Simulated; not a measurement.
**How a calculation on NaNbO3 (P4/mbm, 10 atoms in the cell) responds to its settings**

```
CELL_PARAMETERS angstrom
      5.57352     0.00000     0.00000
      0.00000     5.57352     0.00000
      0.00000     0.00000     4.01795
ATOMIC_POSITIONS crystal
  Na 0.00000 0.50000 0.50000
  Na 0.50000 0.00000 0.50000
  Nb 0.50000 0.50000 0.00000
  Nb 0.00000 0.00000 0.00000
  O  0.80110 0.69890 0.00000
  O  0.19890 0.30110 0.00000
  O  0.30110 0.80110 0.00000
  O  0.69890 0.19890 0.00000
  O  0.00000 0.00000 0.50000
  O  0.50000 0.50000 0.50000
```

Base run A: revPBE, default PAW files made with PBE run with an electronic-structure code, self-consistent single point.

Its settings: basis.ecutwfc = 420 eV; kpoints.mp_grid.grid = 4 4 6; hamiltonian.xc = revpbe; hamiltonian.pseudopotentials = {kind: paw} (the program's default PAW files); scf.occupations.method = fixed.

The starting cell comes from a database of computed structures (which also holds hypothetical and non-ambient phases and stackings), without a prior relaxation at this level. The program's pressure includes its estimate of the finite-basis (Pulay) stress.

ΔF is the free energy per atom less that of run A. 

The first pressure column holds the program's estimate of the finite-basis (Pulay) stress, which hides part of the cutoff error; the other is without it.

In some runs the Pulay estimate is large (up to 76 GPa), a sign of a cutoff far from converged.

Run A gave: pressure (GPa) -1.55; largest force (eV/Å) 0.161; gap on the mesh (eV) 1.645; pressure at a fixed set of plane waves (GPa) -2.05.

Runs:
- B: lattice scaled by 0.97
- C: lattice scaled by 0.97; basis.ecutwfc: 420 eV → 250 eV
- D: lattice scaled by 0.985
- E: lattice scaled by 0.985; basis.ecutwfc: 420 eV → 250 eV
- F: lattice scaled by 1.015
- G: lattice scaled by 1.015; basis.ecutwfc: 420 eV → 250 eV
- H: lattice scaled by 1.03
- I: lattice scaled by 1.03; basis.ecutwfc: 420 eV → 250 eV
- J: basis.ecutwfc: 420 eV → 250 eV

Task: What does run D change against A?

Result: The free energy goes up by 8.9 meV/atom, the pressure goes from -1.55 to 7.03 GPa, the largest force goes from 0.161 to 0.069 eV/Å and the gap on the mesh goes from 1.645 to 1.747 eV.

Task: What does run H change against A?

Result: The free energy goes up by 59.8 meV/atom, the pressure goes from -1.55 to -13.95 GPa, the largest force goes from 0.161 to 0.518 eV/Å and the gap on the mesh goes from 1.645 to 1.446 eV.

```json
[
 {"run": "A", "ΔF (meV/atom)": "0.00", "pressure (GPa)": "-1.55", "largest force (eV/Å)": "0.161", "gap on the mesh (eV)": "1.645", "pressure at a fixed set of plane waves (GPa)": "-2.05"},
 {"run": "B", "ΔF (meV/atom)": "49.5", "pressure (GPa)": "17.61", "largest force (eV/Å)": "0.340", "gap on the mesh (eV)": "1.849", "pressure at a fixed set of plane waves (GPa)": "17.05"},
 {"run": "C", "ΔF (meV/atom)": "1200.7", "pressure (GPa)": "15.31", "largest force (eV/Å)": "0.222", "gap on the mesh (eV)": "1.834", "pressure at a fixed set of plane waves (GPa)": "-60.90"},
 {"run": "D", "ΔF (meV/atom)": "8.9", "pressure (GPa)": "7.03", "largest force (eV/Å)": "0.069", "gap on the mesh (eV)": "1.747", "pressure at a fixed set of plane waves (GPa)": "6.50"},
 {"run": "E", "ΔF (meV/atom)": "1161.6", "pressure (GPa)": "4.10", "largest force (eV/Å)": "0.094", "gap on the mesh (eV)": "1.831", "pressure at a fixed set of plane waves (GPa)": "-68.16"},
 {"run": "F", "ΔF (meV/atom)": "18.3", "pressure (GPa)": "-8.45", "largest force (eV/Å)": "0.355", "gap on the mesh (eV)": "1.545", "pressure at a fixed set of plane waves (GPa)": "-8.93"},
 {"run": "G", "ΔF (meV/atom)": "1200.9", "pressure (GPa)": "-12.26", "largest force (eV/Å)": "0.539", "gap on the mesh (eV)": "1.551", "pressure at a fixed set of plane waves (GPa)": "-78.66"},
 {"run": "H", "ΔF (meV/atom)": "59.8", "pressure (GPa)": "-13.95", "largest force (eV/Å)": "0.518", "gap on the mesh (eV)": "1.446", "pressure at a fixed set of plane waves (GPa)": "-14.41"},
 {"run": "I", "ΔF (meV/atom)": "1250.3", "pressure (GPa)": "-17.94", "largest force (eV/Å)": "0.703", "gap on the mesh (eV)": "1.445", "pressure at a fixed set of plane waves (GPa)": "-81.44"},
 {"run": "J", "ΔF (meV/atom)": "1165.6", "pressure (GPa)": "-5.22", "largest force (eV/Å)": "0.336", "gap on the mesh (eV)": "1.667", "pressure at a fixed set of plane waves (GPa)": "-74.12"}
]
```

Keys are those of the program.
